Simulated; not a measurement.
Consider PbTiO$_{3}$ (space group P4mm, No. 99).

```
CELL_PARAMETERS angstrom
      3.86044     0.00000     0.00000
      0.00000     3.86044     0.00000
      0.00000     0.00000     4.26010
ATOMIC_POSITIONS crystal
  Ti 0.50000 0.50000 0.46587
  Pb 0.00000 0.00000 0.00599
  O  0.50000 0.50000 0.87936
  O  0.50000 0.00000 0.37739
  O  0.00000 0.50000 0.37739
```

Levels (PAW): PBEsol (420 eV, no spin-orbit coupling); HSE06 (420 eV, no SOC).

Its gap is 1.70 eV with PBEsol and 2.93 eV with HSE06.

One thing is altered: cell and atoms relaxed at a pressure of 1.8 GPa.

With PBEsol the gap becomes 1.63 eV.

Task: If the HSE06 correction stayed the same, what would the HSE06 gap be, and what does the HSE06 run give?

Result: A rigid correction of +1.23 eV gives 2.86 eV. The HSE06 run gives 2.84 eV, so the two effects roughly add.

Single points use the geometry relaxed with PBEsol. The hybrid gap comes from the SCF mesh plus the semilocal run's edge points and a few special points and is an upper bound. With Pb present, leaving out spin-orbit coupling can change the band edges. Load acts through the strain it causes; cell and atoms are relaxed under it. Stability against distortions was not tested. All final runs are without spin polarisation.
